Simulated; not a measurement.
Substrate model: Si(100) 2x1 dimer surface, one row of 4 dimers, 5 layers, bottom layer H-capped and fixed, every top atom capped by Br; cell 7.7 x 15.3 Å; about 7 Å thick over its heavy atoms, 24 atoms held; the lower dihydride is canted and the layers over it are shifted sideways by a few tenths of an Å, alike in all states. Method: PBE-D3(BJ) (plane waves to 420 eV, PAW). k mesh 2 x 1 x 1. Some slab states, those with an expected open shell, are spin-polarised and the others are not. No spin-orbit coupling. Results hold for this slab, coverage and mesh. No zero-point or entropy terms are included. Relaxed states are local minima reached from one prepared geometry each.

One O a cell is brought to Si(100)-2x1:Br. Relaxed result near the molecule:

```
atom    x (Å)   y (Å)  z (Å)
------  -----  ------  -----
Si(33)  1.259  12.149  7.655
Si(35)  4.492  12.149  7.654
Si(36)  0.954  10.196  6.385
Si(37)  0.975  14.109  6.390
Si(38)  4.796  10.196  6.385
Si(39)  4.775  14.109  6.390
Br(62)  0.708  12.154  9.800
Br(63)  5.043  12.153  9.799
O(c0)   2.875  12.081  7.763
```

Task: What is the adsorption energy against the free O and the slab before, and how much of it is dispersion?

Result: -6.42 eV (negative: bound); the D3 term gives -0.12 eV of it, the free O being spin-polarised. Bonds to the surface: Si(33)-O(c0) 1.62 Å, Si(35)-O(c0) 1.62 Å.
